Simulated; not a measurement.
# Defect calculation: Mg on the Si site + C vacancy (Mg_Si+V_C) in 3C silicon carbide

All values below come from PBE, PAW (plane waves to 420 eV). A supercell of 64 sites (2×2×2 repeats of a cell of 8 atoms) was used; the energies come from a 2×2×2 shifted sampling of its zone. Sites at the start: the Si site; C 1.90 Å away. Energies of charged states are corrected for periodic images (point charge plus alignment at distant sites). Dielectric constants: PBE linear response of the host. Host gap at this level: 1.37 eV. A cell of this size leaves errors of a few tenths of an eV. PBE underestimates the host's gap, which shifts levels and can delocalise carriers. Spin–orbit coupling is left out. Each state is the lowest found from its start.

Formation energies E_f are given with the Fermi level at the valence-band maximum. Chemical conditions: C-rich (Δμ(C) = 0.00 eV, Δμ(Si) = -0.41 eV, Δμ(Mg) = -0.035 eV, bounded by antifluorite Mg2Si; only phases computed here count, gases as isolated molecules at 0 K); Si-rich (Δμ(C) = -0.41 eV, Δμ(Si) = 0.00 eV, Δμ(Mg) = -0.24 eV, bounded by antifluorite Mg2Si; only phases computed here count, gases as isolated molecules at 0 K). Reference phases: C: graphite, Mg: hcp Mg, Si: silicon.

The name describes the start; the neighbours show where the atoms ended.

Charges with a result: +2, +1, 0, −1. Others weren't obtained, and one of them could lie lower, also by skipping a charge.

```json
[
 {"charge": "+2†", "moment (μB)": "fractional", "largest move off a lattice site (Å)": "0.24", "neighbours of the last Mg atom of the defect at the end (Å)": "C 2.17, C 2.17, C 2.17", "image correction with alignment (eV)": "0.25", "E_f, C-rich (eV)": "–", "E_f, Si-rich (eV)": "–", "above the lowest spin state (eV)": "0.00"},
 {"charge": "+2†", "moment (μB)": "not spin-polarised", "largest move off a lattice site (Å)": "0.24", "neighbours of the last Mg atom of the defect at the end (Å)": "C 2.17, C 2.17, C 2.17", "image correction with alignment (eV)": "0.25", "E_f, C-rich (eV)": "–", "E_f, Si-rich (eV)": "–", "above the lowest spin state (eV)": "0.01"},
 {"charge": "+1†", "moment (μB)": "quenched", "largest move off a lattice site (Å)": "0.19", "neighbours of the last Mg atom of the defect at the end (Å)": "C 2.13, C 2.13, C 2.13", "image correction with alignment (eV)": "-0.02", "E_f, C-rich (eV)": "–", "E_f, Si-rich (eV)": "–", "above the lowest spin state (eV)": "0.00"},
 {"charge": "0", "moment (μB)": "not spin-polarised", "largest move off a lattice site (Å)": "0.15", "neighbours of the last Mg atom of the defect at the end (Å)": "C 2.09, C 2.09, C 2.09", "image correction with alignment (eV)": "0.00", "E_f, C-rich (eV)": "4.04", "E_f, Si-rich (eV)": "4.25", "above the lowest spin state (eV)": "0.00"},
 {"charge": "−1*", "moment (μB)": "fractional", "largest move off a lattice site (Å)": "0.21", "neighbours of the last Mg atom of the defect at the end (Å)": "C 2.11, C 2.11, C 2.11, Si 2.97, Si 2.97, Si 2.98", "image correction with alignment (eV)": "–", "E_f, C-rich (eV)": "–", "E_f, Si-rich (eV)": "–", "above the lowest spin state (eV)": "0.00"}
]
```

* At this level the carrier isn't localised at the defect: at charge −1 electrons occupy the conduction band. Such a state is shallow or no state of the defect, and this cell gives it no level.

† Not settled in this cell, so no level is given: charge +2: fractional moment, a level filled in part, level within 0.1 eV of a band edge or past it; charge +1: a level filled in part.

Starting moments that weren't kept: charge +2 began with 2 μB and ended with 0.5; charge +1 began with 1 μB and ended with 0.0; charge −1 began with 1 μB and ended with 0.5.

All states together cost very roughly 40 core-minutes.
